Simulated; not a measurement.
The parent structure is InP in the zinc blende structure (space group F-43m, No. 216).

```
InP
1.0
    0.00000     2.93922     2.93922
    2.93922     0.00000     2.93922
    2.93922     2.93922     0.00000
In P
1 1
Direct
  0.00000   0.00000   0.00000
  0.25000   0.25000   0.25000
```

Cartesian axes are those of the cell as printed.

Computed with PBEsol, PAW, 420 eV (spin-orbit coupling left out).

Base values:

| Quantity | Value |
|---|---|
| Valley order | Γ 0.57 eV; L along ⟨111⟩ 1.38 eV; X along ⟨100⟩ 1.65 eV |

It is then changed as follows: tensor shear ε_xy = +1.71 % (engineering shear γ = 0.0342); the atoms relax in the strained cell.

Problem. How does this affect the energy relative to the base?

Solution. The energy goes up by 4.0 meV/atom.

Problem. What does the calculation give for the valley order after the change?

Solution. The valley order (the lowest conduction-band minima on the path, energy above the VBM, named in the base's zone) goes from Γ 0.57 eV; L along ⟨111⟩ 1.38 eV; X along ⟨100⟩ 1.65 eV to Γ 0.44 eV; L along [1-1-1] 1.12 eV; L along [111] 1.41 eV; X along [001] 1.42 eV.

The levels and masses belong to the bands next to the band gap. No phonon test of stability was made.
